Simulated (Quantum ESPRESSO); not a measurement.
**Several settings converged on the (100) slab of MgH2 (cut from a parent of space group no. 136; 6 atoms in the cell)**

```
CELL_PARAMETERS angstrom
      4.53356     0.00000     0.00000
      0.00000     3.02906     0.00000
      0.00000     0.00000    18.04398
ATOMIC_POSITIONS crystal
  Mg 0.00000 0.00000 0.56281
  Mg 0.50000 0.50000 0.43719
  H  0.30400 0.00000 0.38794
  H  0.19600 0.50000 0.51357
  H  0.80400 0.50000 0.61206
  H  0.69600 0.00000 0.48643
```

Base method: PBE, PseudoDojo standard norm-conserving (PBE) pseudopotentials (plane waves; Quantum ESPRESSO).

Base settings: ecutwfc = 85 Ry; occupations = smearing; smearing = fermi-dirac; degauss = 0.000734986 Ry; mixing_mode = local-TF; potentials = {Mg: Mg.upf, H: H.upf}; K_POINTS = automatic 3 4 1 0 0 0; conv_thr = 1e-08 Ry; mixing_beta = 0.4.

The count of work is k-points × plane waves × bands × iterations; it is no time. 

**The vacuum**

The mesh stays at the base's, so the ladder's end is converged at best in this setting alone.

Only quantities that move along the ladder and can be compared are tabulated; the gap is left out on so coarse a mesh.

| vacuum between outermost atoms (Å) | free energy less the last step's (meV/atom) | largest difference of a force vector from the last step's (eV/Å) | count of work / last |
|---|---|---|---|
| 3.0 | -6.75 | 0.047 | 0.12 |
| 5.0 | -1.39 | 0.009 | 0.17 |
| 7.0 | -0.12 | 0.020 | 0.23 |
| 10.0 | -0.04 | 0.006 | 0.29 |
| 14.0 | 0.05 | 0.008 | 0.44 |
| 30.0 | 0.00 | 0.000 | 1.0 |

Smallest vacuum between outermost atoms (Å) that holds the free energy within 5 meV/atom of the last step, with all finer ones: 5.0, at 0.17 of the last step's count of work; the step before is off by 6.7 meV/atom.

Smallest vacuum between outermost atoms (Å) that holds the forces within 0.005 eV/Å: not settled: the last two steps still differ by 0.008 eV/Å, over half the tolerance, so the ladder does not show it. The force differences rise and fall while the free energy has settled, which points to noise from the real-space grid shifting against the atoms, rather than to slabs that still interact.

**The k-point mesh**

Only quantities that move along the ladder and can be compared are tabulated.

```tsv
K_POINTS	free energy less the last step's (meV/atom)	largest difference of a force vector from the last step's (eV/Å)	gap on the mesh (eV)	count of work / last
automatic 2 2 1 0 0 0	57.38	0.186	3.575	0.049
automatic 3 4 1 0 0 0	-0.61	0.012	3.636	0.073
automatic 4 5 1 0 0 0	0.48	0.002	3.336	0.10
automatic 5 7 1 0 0 0	0.02	0.000	3.342	0.15
automatic 14 20 1 0 0 0	0.00	0.000	3.329	1.0
```

Coarsest K_POINTS that holds the forces within 0.02 eV/Å of the last step, with all finer ones: automatic 3 4 1 0 0 0, at 0.073 of the last step's count of work; the step before is off by 0.19 eV/Å.

Coarsest K_POINTS that holds the free energy within 1 meV/atom of the last step, with all finer ones: automatic 3 4 1 0 0 0, at 0.073 of the last step's count of work; the step before is off by 57 meV/atom.

The gap on the mesh jumps up and down from mesh to mesh; it is no smooth measure of convergence.

**The plane-wave cutoff**

The mesh stays at the base's, so the ladder's end is converged at best in this setting alone.

Only quantities that move along the ladder and can be compared are tabulated; the gap is left out on so coarse a mesh.

| ecutwfc | free energy less the last step's (meV/atom) | largest difference of a force vector from the last step's (eV/Å) | count of work / last |
|---|---|---|---|
| 42 Ry | 4095.52 | 0.082 | 0.11 |
| 59 Ry | 226.48 | 0.015 | 0.19 |
| 85 Ry | 0.50 | 0.005 | 0.35 |
| 102 Ry | 0.32 | 0.006 | 0.46 |
| 170 Ry | 0.00 | 0.000 | 1.0 |

Coarsest ecutwfc that holds the forces within 0.02 eV/Å of the last step, with all finer ones: 59 Ry, at 0.19 of the last step's count of work; the step before is off by 0.082 eV/Å.

Coarsest ecutwfc that holds the free energy within 5 meV/atom of the last step, with all finer ones: 85 Ry, at 0.35 of the last step's count of work; the step before is off by 230 meV/atom.

On the base run: the starting cell has typed, rounded lattice constants, without a prior relaxation at this level. The slab is cut from that crystal, and its faces are unrelaxed. Its lattice was rescaled by up to half a per cent. Another mesh or the band path of this cell gives a smaller gap, so this value is not converged in the mesh.
